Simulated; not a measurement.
Where the default PAW files enter, the runs use the earlier of the program's two default sets.

Inside the gap of an insulator the Bloch states are evanescent, with a wavenumber k + iκ along the transport direction.

Consider the following.

```xyz
6
Lattice="3.2852 0.0000 0.0000 0.0000 12.8230 0.0000 1.6426 0.0000 2.8450" Properties=species:S:1:pos:R:3 pbc="T T T"
Mo     0.0000     9.6172     0.0000
Mo     0.0000     3.2057     0.0000
Se     1.6426     7.9476     0.9483
Se     3.2852     4.8754     1.8967
Se     3.2852     1.5361     1.8967
Se     1.6426    11.2869     0.9483
```

Space group of this cell: P6_3/mmc. The cell was relaxed by PBE-D3(BJ); by r2SCAN its mean pressure is 2.5 GPa.

Transport runs along the normal of the first two printed cell vectors, the (100) plane of the conventional cell.

The gap is the functional's own, uncorrected, and κ follows it; spin-orbit coupling is left out. Mid-gap means the computed energy nearest the middle.

### Question
Predict the band gap and the smallest decay constant κ at mid-gap from the program with r2SCAN.

### Answer
Gap 0.93 eV on a 10×4×10 mesh; κ = 0.203 1/Å, at (0.300, 0.000) of the in-plane reciprocal vectors. At the zone centre the slowest state has κ = 0.27 1/Å.
